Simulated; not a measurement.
A structure of TiSe2 on WTe2 (WTe2 trigonal-prismatic (1H), a metastable form; TiSe2 octahedral (1T); layers strained to one cell) off equilibrium:

```
CELL_PARAMETERS angstrom
      3.51016     0.00000     0.00000
     -1.75508     3.03989     0.00000
      0.00000     0.00000    27.82000
ATOMIC_POSITIONS crystal
  Te 0.66667 0.33333 0.32351
  W  0.33333 0.66667 0.38857
  Te 0.66667 0.33333 0.45363
  Se 0.66667 0.33333 0.56506
  Ti 0.33333 0.66667 0.62078
  Se 0.00000 0.00000 0.67649
```

Calculation: PBE (plane waves to 420 eV, PAW). Spin–orbit coupling is left out; the runs are not spin-polarised. Its k-point mesh 15×15×1, Fermi–Dirac width 0.05 eV. A dipole correction is on.

### Question
What forces act on the atoms (eV/Å, in the order given)?

### Answer
```
atom     Fx     Fy      Fz
----  -----  -----  ------
Te1   0.000  0.000  -0.365
W2    0.000  0.000  -0.122
Te3   0.000  0.000  -0.473
Se4   0.000  0.000   0.892
Ti5   0.000  0.000  -0.165
Se6   0.000  0.000   0.234
```
